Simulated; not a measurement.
# A computed series for InAs: point defects

Base system: a 16-atom supercell of InAs in the zinc blende structure (space group F-43m, No. 216; a = 6.109 Å) at its relaxed geometry.

One neutral defect a cell, atoms relaxed at fixed cell.

Level of theory: r2SCAN, no spin-orbit coupling.

| variant | largest displacement of a host atom from its site in the perfect cell | pressure |
|---|---|---|
| perfect supercell | – | 0.0 GPa |
| In interstitial (started 2.65 Å from the nearest host atom), symmetric start | 0.10 Å | 5.3 GPa |
| Tl on a In site | 0.04 Å | 0.6 GPa |
| H interstitial (started 2.49 Å from the nearest host atom), symmetric start | 0.07 Å | 0.3 GPa |
| As interstitial (started 2.65 Å from the nearest host atom) | 0.07 Å | 4.0 GPa |
| B on a In site | 0.34 Å | -3.9 GPa |

In so small a cell the defect repeats every few ångströms: this is an ordered compound, not a dilute defect. The mesh was chosen for an insulator and is coarse for the gapless case. Defects with a symmetric start kept the site's symmetry and may sit on a saddle; the others started slightly shaken. The final runs are not spin-polarised.
